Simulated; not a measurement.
## How the smallest direct gap on the k points sampled of BaTe (Pm-3m, No. 221, 2 atoms in the cell; start mp-2600; the CsCl-type high-pressure phase, not the rock-salt phase stable at ambient pressure) moves with the method

No measured value is used here.

Q: Put these levels in order of the smallest direct gap on the k points sampled that they give for BaTe (Pm-3m, No. 221, 2 atoms in the cell; start mp-2600; the CsCl-type high-pressure phase, not the rock-salt phase stable at ambient pressure), smallest first: HSE06+SOC, PBE0, PBEsol+SOC.

A: PBEsol+SOC (0.69 eV), HSE06+SOC (1.43 eV), PBE0 (2.33 eV)

At these levels the smallest gap is indirect and lower: PBEsol+SOC 0.61, HSE06+SOC 1.33, PBE0 1.99 eV. Computed values are for a static lattice. Levels without +SOC have no spin–orbit coupling; where heavier elements are present it shifts gaps, mostly down, and can invert bands.  Values are at the PBEsol cell. Cutoffs and k meshes differ between the levels. The program's density-functional and Hartree–Fock values are scalar-relativistic unless marked +SOC, with PAW data made under PBE.

A start named mp-… is a Materials Project structure, which need not be a measured phase.
